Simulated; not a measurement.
A structure of MoTe2 on TiSe2 (TiSe2 octahedral (1T); MoTe2 trigonal-prismatic (1H); facing Te atop Se, which symmetry holds and which is mostly a maximum against sliding; layers strained to one cell) off equilibrium:

```yaml
crystal:
  lattice:
    - [3.48297, 0.00000, 0.00000]
    - [-1.74149, 3.01634, 0.00000]
    - [0.00000, 0.00000, 27.82000]
  atoms:
    - { symbol: Se, position: [0.66667, 0.33333, 0.32351] }
    - { symbol: Ti, position: [0.00000, 0.00000, 0.37922] }
    - { symbol: Se, position: [0.33333, 0.66667, 0.43494] }
    - { symbol: Te, position: [0.33333, 0.66667, 0.54637] }
    - { symbol: Mo, position: [0.00000, 0.00000, 0.61143] }
    - { symbol: Te, position: [0.33333, 0.66667, 0.67649] }
```

These are PBE+D3(BJ) (plane waves to 420 eV, PAW) values and carry that method's errors. No spin–orbit coupling; the runs are not spin-polarised. Its k-point mesh 15×15×1, Fermi–Dirac width 0.05 eV. A dipole correction is on.

Task: What forces act on the atoms (eV/Å, in the order given)?

Result: 
```csv
atom,Fx,Fy,Fz
Se1,0.000,0.000,-0.267
Ti2,0.000,0.000,0.276
Se3,0.000,0.000,-0.726
Te4,0.000,0.000,0.448
Mo5,0.000,0.000,0.068
Te6,0.000,0.000,0.201
```
